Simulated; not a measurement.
Defect: interstitial Al in monoclinic ZrO2, charge state +3. Calculation: PBE, PAW (plane waves to 420 eV).

Settings: 96 host sites, the relaxed PBE lattice, the Γ point alone, smearing 0.01 eV, spin-restricted, no image-charge correction. Static, classical nuclei. The charge state is imposed; whether it is stable for some Fermi level was not computed. Sites that were not tried may lie lower.

Barriers: single points on a 2×2×2 k-point mesh shifted by half a step at the bands' geometries.

Relaxed starting cell (atoms counted from 1):

```yaml
crystal:
  lattice:
    - [10.37868, 0.00000, 0.00000]
    - [0.00000, 10.48354, 0.00000]
    - [-1.80708, 0.00000, 10.60481]
  atoms:
    - { symbol: Zr, position: [0.13234, 0.22335, 0.35622] }
    - { symbol: Zr, position: [0.13667, 0.22830, 0.85647] }
    - { symbol: Zr, position: [0.13060, 0.73260, 0.35771] }
    - { symbol: Zr, position: [0.13765, 0.73171, 0.85603] }
    - { symbol: Zr, position: [0.63582, 0.23081, 0.35367] }
    - { symbol: Zr, position: [0.63676, 0.22885, 0.85477] }
    - { symbol: Zr, position: [0.64528, 0.73616, 0.35537] }
    - { symbol: Zr, position: [0.63927, 0.73170, 0.84940] }
    - { symbol: Zr, position: [0.35267, 0.26491, 0.14700] }
    - { symbol: Zr, position: [0.35768, 0.26651, 0.65505] }
    - { symbol: Zr, position: [0.35997, 0.77937, 0.14192] }
    - { symbol: Zr, position: [0.36232, 0.77265, 0.64580] }
    - { symbol: Zr, position: [0.86356, 0.27119, 0.14571] }
    - { symbol: Zr, position: [0.86057, 0.27012, 0.64428] }
    - { symbol: Zr, position: [0.86577, 0.77426, 0.14443] }
    - { symbol: Zr, position: [0.86003, 0.77421, 0.64552] }
    - { symbol: Zr, position: [0.33716, 0.46996, 0.42150] }
    - { symbol: Zr, position: [0.36208, 0.48468, 0.89699] }
    - { symbol: Zr, position: [0.36305, 0.97722, 0.39720] }
    - { symbol: Zr, position: [0.36305, 0.97857, 0.89432] }
    - { symbol: Zr, position: [0.86105, 0.47921, 0.39342] }
    - { symbol: Zr, position: [0.86632, 0.47942, 0.88812] }
    - { symbol: Zr, position: [0.85877, 0.98220, 0.39692] }
    - { symbol: Zr, position: [0.86064, 0.97968, 0.89492] }
    - { symbol: Zr, position: [0.13619, 0.02083, 0.10420] }
    - { symbol: Zr, position: [0.13594, 0.02068, 0.60610] }
    - { symbol: Zr, position: [0.13758, 0.51770, 0.10367] }
    - { symbol: Zr, position: [0.12917, 0.52197, 0.61331] }
    - { symbol: Zr, position: [0.63746, 0.02470, 0.10424] }
    - { symbol: Zr, position: [0.63563, 0.02498, 0.60540] }
    - { symbol: Zr, position: [0.66123, 0.52304, 0.09040] }
    - { symbol: Zr, position: [0.63843, 0.51981, 0.60144] }
    - { symbol: O, position: [0.03056, 0.08144, 0.42469] }
    - { symbol: O, position: [0.03146, 0.08695, 0.92632] }
    - { symbol: O, position: [0.03442, 0.58244, 0.42509] }
    - { symbol: O, position: [0.03785, 0.58235, 0.92272] }
    - { symbol: O, position: [0.52771, 0.09563, 0.42586] }
    - { symbol: O, position: [0.53231, 0.08728, 0.92645] }
    - { symbol: O, position: [0.53256, 0.57789, 0.40665] }
    - { symbol: O, position: [0.53889, 0.58686, 0.92310] }
    - { symbol: O, position: [0.46452, 0.43360, 0.09379] }
    - { symbol: O, position: [0.46262, 0.40975, 0.57726] }
    - { symbol: O, position: [0.46940, 0.91211, 0.07395] }
    - { symbol: O, position: [0.46756, 0.91408, 0.57384] }
    - { symbol: O, position: [0.96517, 0.41633, 0.07628] }
    - { symbol: O, position: [0.95942, 0.41905, 0.57913] }
    - { symbol: O, position: [0.96774, 0.91473, 0.07691] }
    - { symbol: O, position: [0.96441, 0.91535, 0.57651] }
    - { symbol: O, position: [0.46343, 0.35966, 0.31735] }
    - { symbol: O, position: [0.46592, 0.33703, 0.83415] }
    - { symbol: O, position: [0.47072, 0.83762, 0.32315] }
    - { symbol: O, position: [0.46791, 0.83684, 0.82273] }
    - { symbol: O, position: [0.96137, 0.33169, 0.32896] }
    - { symbol: O, position: [0.96645, 0.33433, 0.82572] }
    - { symbol: O, position: [0.96583, 0.83383, 0.32983] }
    - { symbol: O, position: [0.96474, 0.83627, 0.82755] }
    - { symbol: O, position: [0.03020, 0.16171, 0.17601] }
    - { symbol: O, position: [0.03339, 0.16541, 0.67469] }
    - { symbol: O, position: [0.04660, 0.66714, 0.17723] }
    - { symbol: O, position: [0.03113, 0.66784, 0.67585] }
    - { symbol: O, position: [0.52775, 0.16885, 0.17443] }
    - { symbol: O, position: [0.52945, 0.16320, 0.67913] }
    - { symbol: O, position: [0.53732, 0.65752, 0.17511] }
    - { symbol: O, position: [0.53163, 0.66276, 0.66748] }
    - { symbol: O, position: [0.21168, 0.36329, 0.50165] }
    - { symbol: O, position: [0.23031, 0.37130, 0.99462] }
    - { symbol: O, position: [0.22553, 0.87008, 0.48933] }
    - { symbol: O, position: [0.22540, 0.87510, 0.98925] }
    - { symbol: O, position: [0.72198, 0.37243, 0.48474] }
    - { symbol: O, position: [0.72740, 0.37501, 0.98433] }
    - { symbol: O, position: [0.72297, 0.87546, 0.48827] }
    - { symbol: O, position: [0.72514, 0.87282, 0.98875] }
    - { symbol: O, position: [0.27311, 0.12767, 0.01207] }
    - { symbol: O, position: [0.27297, 0.12678, 0.51323] }
    - { symbol: O, position: [0.27541, 0.63345, 0.01106] }
    - { symbol: O, position: [0.27103, 0.62590, 0.51273] }
    - { symbol: O, position: [0.77313, 0.13097, 0.01257] }
    - { symbol: O, position: [0.77227, 0.12953, 0.51028] }
    - { symbol: O, position: [0.78597, 0.63393, 0.00519] }
    - { symbol: O, position: [0.77057, 0.63178, 0.50777] }
    - { symbol: O, position: [0.27352, 0.11986, 0.26137] }
    - { symbol: O, position: [0.27367, 0.12210, 0.76426] }
    - { symbol: O, position: [0.30550, 0.59705, 0.25406] }
    - { symbol: O, position: [0.27466, 0.62316, 0.76321] }
    - { symbol: O, position: [0.76908, 0.12433, 0.26223] }
    - { symbol: O, position: [0.77310, 0.12247, 0.76121] }
    - { symbol: O, position: [0.78026, 0.62428, 0.25570] }
    - { symbol: O, position: [0.77377, 0.62109, 0.75660] }
    - { symbol: O, position: [0.21540, 0.37146, 0.24725] }
    - { symbol: O, position: [0.22390, 0.38114, 0.74617] }
    - { symbol: O, position: [0.22703, 0.87324, 0.23970] }
    - { symbol: O, position: [0.22538, 0.87931, 0.73937] }
    - { symbol: O, position: [0.72251, 0.38360, 0.23414] }
    - { symbol: O, position: [0.72361, 0.37917, 0.73441] }
    - { symbol: O, position: [0.72767, 0.87926, 0.23801] }
    - { symbol: O, position: [0.72358, 0.87999, 0.73732] }
    - { symbol: Al, position: [0.46796, 0.52164, 0.24181] }
```
Cell charge +3.

End state 1 differs by these moves (Å; atoms that move under 0.08 Å are left out):

| atom | element | Δx | Δy | Δz |
|---|---|---|---|---|
| 5 | Zr | 0.01 | -0.09 | 0.06 |
| 11 | Zr | 0.01 | -0.09 | 0.06 |
| 17 | Zr | 0.01 | 0.09 | -0.11 |
| 31 | Zr | 0.01 | 0.09 | -0.11 |
| 39 | O | 0.01 | -0.10 | 0.01 |
| 41 | O | 0.01 | -0.10 | 0.01 |
| 49 | O | -0.04 | -0.16 | 0.09 |
| 53 | O | -0.10 | 0.03 | -0.05 |
| 55 | O | 0.03 | 0.06 | -0.05 |
| 57 | O | 0.03 | 0.06 | -0.05 |
| 59 | O | -0.10 | 0.03 | -0.05 |
| 63 | O | -0.04 | -0.16 | 0.09 |
| 83 | O | -0.34 | 0.22 | 0.14 |
| 93 | O | -0.34 | 0.22 | 0.14 |
| 97 | Al | 0.61 | -0.44 | 0.19 |

### Question
Give the forward and backward barriers to end state 1 at the level PBE, PAW.

### Answer
forward 0.26 eV, backward 0.26 eV; at the saddle point atom 97 has neighbours 2 O at 1.81, 2 O at 1.83 Å. The saddle point's order was not checked, and it lies on a symmetry element of the cell, where a band can be held.
